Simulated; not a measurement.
## A computed series for KNbO3: pressure series

Consider KNbO₃ (space group P4mm, No. 99; a = 3.9750 Å, c = 4.1102 Å).

Cell and atoms are relaxed at each pressure.

All numbers come from DFT with r2SCAN, PAW potentials and a 500 eV plane-wave cutoff, scalar-relativistic without spin-orbit coupling, earlier PAW set.

Two rows of this table had their results exchanged by mistake.

| pressure | volume per atom (Å³) | shortest distance (Å) | band gap |
|---|---|---|---|
| pressure −2 GPa | 13.25 | 1.831 | 2.00 eV |
| pressure −1 GPa | 13.11 | 1.838 | 2.00 eV |
| pressure 1.8 GPa | 12.81 | 1.852 | 2.02 eV |
| pressure 4.2 GPa | 12.61 | 1.861 | 2.04 eV |
| pressure 9 GPa | 12.28 | 1.874 | 2.08 eV |
| pressure 18 GPa | 10.41 | 1.803 | 2.42 eV |
| pressure 30 GPa | 11.34 | 1.873 | 2.24 eV |
| pressure 45 GPa | 10.84 | 1.837 | 2.34 eV |
| pressure 60 GPa | 11.82 | 1.885 | 2.15 eV |

Problem. Which two?

Solution. The rows for pressure 18 GPa and pressure 60 GPa: the volume has to fall steadily with pressure, so 11.82 Å³ belongs to pressure 18 GPa and 10.41 Å³ to pressure 60 GPa.

Load acts through the strain it causes; cell and atoms are relaxed under it. No phonon test of stability was made. No other phases were tried under pressure. This is not the structure that KNbO3 has at room temperature and ambient pressure.
